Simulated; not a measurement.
A run: MoS2 with a change (S → Ru); DFT with r2SCAN+rVV10, PAW potentials and a 500 eV plane-wave cutoff, no spin-orbit coupling.

Input:

Input:
```yaml
crystal:
  lattice:
    - [1.3645226021, 0.7878074916, 6.5584098977]
    - [-1.3645226021, 0.7878074916, 6.5584098977]
    - [0, -1.5756149832, 6.5584098977]
  atoms:
    - { symbol: Mo, position: [0.9988066962, 0.9988066962, 0.9988066962] }
    - { symbol: Ru, position: [0.7789034254, 0.7789034254, 0.7789034254] }
    - { symbol: Ru, position: [0.5555898784, 0.5555898784, 0.5555898784] }
basis: { ecutwfc: 500, ecutrho_ratio: 4, xc_grid: 4, fft_grid_basis: typed }
kpoints: { mp_grid: { grid: [20, 20, 20] } }
hamiltonian:
  xc: r2scan
  dispersion: rvv10
  pseudopotentials: { kind: paw }
scf: { occupations: { method: fermi_dirac, width: 0.05 }, convergence: { dr2_threshold: 0.0000000003 } }
output: { forces: true, stress: true }
checkpoint: { write: state.ck, write_every: 1000 }
```

Output (explanatory and most iteration lines left out):

```
Pseudopotential: Mo, paw, valence charge 14
Pseudopotential: Ru, paw, valence charge 16
Crystal: 3 atoms, lattice volume = 42.301 Å³
Basis set: ecut = 500 eV, 1043 PW (Γ), exchange–correlation on 200×200×200 points (64 copies of the dense FFT grid, shifted against one another)
Bands: 28, of which v1, the nominal top of the filled ones, is band 23 counted from 1 (22 counted from 0)
Symmetry: 6 space group operations
Space group: R3m (ITA 160), of the structure as read, at distance tolerance 3.5e-5 Å
k-points: 781 of 8000 (time reversal used)
Functional: x = r2scan, c = r2scan + rvv10(b = 11.95, C = 0.0093); τ floored in thin density (d = 2e-4 eV/Å³)
SCF iter   1: F=—  HF=-16744.242249 eV  |F-HF|=—  |Δ(HF+E_count)|=         —  Δρ=1.25e-2  dr2=4.96e-2  dr2_τ=3.04e-2  ethr=1.77e-3  ⟨swp⟩=5.8  Hψ=83468  notcnv=0
SCF iter   2: F=—  HF=-16744.264810 eV  |F-HF|=—  |Δ(HF+E_count)|=   2.26e-2  Δρ=7.08e-3  dr2=8.93e-3  dr2_τ=1.58e-3  ethr=1.08e-4  ⟨swp⟩=2.5  Hψ=46426  notcnv=0  defer=199
SCF 1 converged in 11 iterations: F = -16744.267300 eV  dr2 = 8.14e-12
SCF converged after 11 iterations
Free energy (F): -16744.267300 eV
Internal energy: -16744.240715 eV  (E = F + TS)
E sigma→0 (E₀):  -16744.254008 eV
Entropy (-TS):   -0.026585 eV (-8.862 meV/atom)
Fermi energy:    22.526297 eV
--- Forces (eV/Å), atoms counted from 1 ---
  atom   1  Mo    -0.00000000     0.00000000    -0.00013780
  atom   2  Ru     0.00000000     0.00000000     0.00025201
  atom   3  Ru     0.00000000    -0.00000000    -0.00011815
--- Stress (GPa, compression-positive) ---
        0.004913       0.000000      -0.000000
        0.000000       0.004913      -0.000000
       -0.000000      -0.000000       0.005948
  P = ⅓ Tr σ = 0.0053 GPa (0.053 kbar)
```

No phonon test of stability was made. All final runs are without spin polarisation. The cell was made from MoS2 by this change: S → Ru; the result is a hypothetical phase, not in the database extracts checked. MoRu2 changed shape or symmetry markedly on relaxing and may have left the parent's structure type.
